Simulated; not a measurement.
For cubic perovskite CsCdF₃, PBEsol (PAW) gives:

lattice parameter a: 4.461 Å
bulk modulus: 62.4 GPa
band gap: 3.23 eV

Task: What does B3LYP (VWN-RPA form) (plane waves, PAW) give for the same quantities?

Result: 
- lattice constant a: 4.547 Å (increases by 1.9 %)
- bulk modulus: 56.3 GPa (falls by 9.8 %)
- band gap: 5.49 eV (rises by 2.26 eV)

Changes are worked out from the printed values.

Unless a cell is named, each level is at its own relaxed cell (PBEsol 17.76, B3LYP (VWN-RPA form) 18.80 Å³/atom).

Spin–orbit coupling is included only where a level's name says +SOC; with heavier elements it mostly lowers gaps and can invert bands. Density-functional gaps are differences of (generalised) Kohn–Sham levels.

Caveats: the relaxation could not lower the start's symmetry, so the cell can be a saddle point above a distorted one (PBEsol, B3LYP (VWN-RPA form)). The program's density-functional and Hartree–Fock values are scalar-relativistic unless marked +SOC, with PAW data made under PBE.
